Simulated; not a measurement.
The parent structure is MgSe in the rock salt structure (space group Fm-3m, No. 225; a = 5.450 Å). Axes: x, y, z lie along the cube axes.

Method: PBEsol, no spin-orbit coupling.

Strains are applied to the cell and any free atomic positions relax.

One change was made to it. Results:

The pressure (mean of the normal stresses, compression positive) goes from zero to 6.8 kbar; the valence-band top at Γ (three highest levels, from the VBM) becomes 0.00, 0.00, -0.05 eV (base: 0.00, 0.00, 0.00 eV); the band gap falls by 0.032 eV to 1.74 eV.

Question: What was done to the base?
A. uniaxial strain ε_zz = −1.00 %
B. uniaxial strain ε_zz = +3.00 %
C. uniaxial strain ε_zz = +0.50 %
D. uniaxial strain ε_zz = −1.50 %
E. uniaxial strain ε_zz = −2.50 %

Answer: A, uniaxial strain ε_zz = −1.00 %. For comparison, the valence-band top at Γ in the other runs: uniaxial strain ε_zz = −2.50 % gives 0.00, 0.00, -0.13 eV; uniaxial strain ε_zz = +3.00 % gives 0.00, -0.14, -0.14 eV; uniaxial strain ε_zz = −1.50 % gives 0.00, 0.00, -0.08 eV; uniaxial strain ε_zz = +0.50 % gives 0.00, -0.02, -0.02 eV.

No phonon test of stability was made.
